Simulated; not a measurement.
Start from ZrN in the rock salt structure (space group Fm-3m, No. 225; a = 4.596 Å; relaxed with 0.1 eV smearing). Axes: x, y, z lie along the cube axes.

Level of theory: PBE, without spin-orbit coupling, earlier PAW set.

Strains are applied to the cell and any free atomic positions relax.

One change was made to it. Results:

| quantity | base | after |
|---|---|---|
| energy relative to the base (free energy F) | 0 meV/atom | +0.5 meV/atom |
| pressure (mean of the normal stresses, compression positive) | 0.0 GPa | -1.2 GPa |

### Question
What was done to the base?
(A) isotropic strain +1.47 %
(B) isotropic strain −4.79 %
(C) uniaxial strain ε_xx = +0.51 %
(D) strain tensor (xx, yy, zz, yz, xz, xy) = (−1.16, +0.10, −1.36, +0.56, +1.10, +1.49) %

### Answer
C, uniaxial strain ε_xx = +0.51 %. For comparison, the energy relative to the base in the other runs: strain tensor (xx, yy, zz, yz, xz, xy) = (−1.16, +0.10, −1.36, +0.56, +1.10, +1.49) % gives +15 meV/atom; isotropic strain +1.47 % gives +17 meV/atom; isotropic strain −4.79 % gives +0.229 eV/atom.

Whether these cells are dynamically stable was not tested. All final runs are without spin polarisation. An odd electron count without spin: ZrN.
